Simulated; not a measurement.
Functionals compared on the (111) surface of RuAl in its 1x1 cell (cut with top plane Ru, bottom plane Ru), outermost plane spacing 0.87 Å in the ideal cut (one of several cuts of this face), with 1 Ru a cell over the bulk's ratio, in the program (plane waves, PAW). The structure was relaxed with PBE; the other rows are single points on it. Cutoff 420 eV (500 eV for r2SCAN).

Slab: 13 atoms, Al6Ru7, 10.4 Å thick at the start (thin: gaps and levels are the slab's own); k 10x10x1, smearing 0.1 eV, dipole-corrected; all atoms relaxed; symmetry of the start imposed; no spin, no spin-orbit, no U. These notes are the PBE run's. The costs are too noisy to rank the functionals: LDA is not inherently dearer than a GGA.

```csv
functional,work function of the top face (eV),rough cost of the single point
PBE,4.49,–
LDA,4.80,very roughly 50 core-seconds
PBEsol,(withheld),roughly 24 core-seconds
RPBE,4.33,about 23 core-seconds (a rough figure)
r2SCAN,4.49,very roughly 50 core-seconds
```

Some entries are withheld; supply them.


- PBEsol, work function of the top face (eV): 4.58

The program is a quantum-chemistry and plane-wave code.
